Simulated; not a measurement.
Start of a relaxation of a bare wurtzite InAs nanowire along [0001], 12 atoms a period:

```yaml
crystal:
  lattice:
    - [15.50000, 0.00000, 0.00000]
    - [0.00000, 16.50000, 0.00000]
    - [0.00000, 0.00000, 7.17000]
  atoms:
    - { symbol: In, position: [0.35935, 0.42372, 0.00000] }
    - { symbol: As, position: [0.35935, 0.42372, 0.37600] }
    - { symbol: In, position: [0.35935, 0.57628, 0.50000] }
    - { symbol: As, position: [0.35935, 0.57628, 0.87600] }
    - { symbol: In, position: [0.50000, 0.34744, 0.50000] }
    - { symbol: As, position: [0.50000, 0.34744, 0.87600] }
    - { symbol: In, position: [0.50000, 0.65256, 0.00000] }
    - { symbol: As, position: [0.50000, 0.65256, 0.37600] }
    - { symbol: In, position: [0.64065, 0.42372, 0.00000] }
    - { symbol: As, position: [0.64065, 0.42372, 0.37600] }
    - { symbol: In, position: [0.64065, 0.57628, 0.50000] }
    - { symbol: As, position: [0.64065, 0.57628, 0.87600] }
```

Level of theory: PBE (plane waves to 420 eV, PAW). Mesh 1×1×6. No spin polarisation, so a magnetic state wasn't tested. Isolated but for its images some 11 Å away. An idealised model, cut from the bulk lattice. Values not marked SOC lack spin–orbit coupling. Fermi–Dirac width 0.02 eV. Atoms and the period are free.

Task: What does it relax into, and how much energy is released?

Result: The free energy falls by 3.904 eV a period.

```yaml
crystal:
  lattice:
    - [15.50000, 0.00000, 0.00000]
    - [0.00000, 16.50000, 0.00000]
    - [0.00000, 0.00000, 6.75206]
  atoms:
    - { symbol: In, position: [0.38573, 0.43802, 0.00112] }
    - { symbol: As, position: [0.34219, 0.41441, 0.37490] }
    - { symbol: In, position: [0.38573, 0.56198, 0.50112] }
    - { symbol: As, position: [0.34219, 0.58559, 0.87490] }
    - { symbol: In, position: [0.50000, 0.37605, 0.50110] }
    - { symbol: As, position: [0.50000, 0.32882, 0.87488] }
    - { symbol: In, position: [0.50000, 0.62395, 0.00110] }
    - { symbol: As, position: [0.50000, 0.67118, 0.37488] }
    - { symbol: In, position: [0.61427, 0.43802, 0.00112] }
    - { symbol: As, position: [0.65781, 0.41441, 0.37490] }
    - { symbol: In, position: [0.61427, 0.56198, 0.50112] }
    - { symbol: As, position: [0.65781, 0.58559, 0.87490] }
```
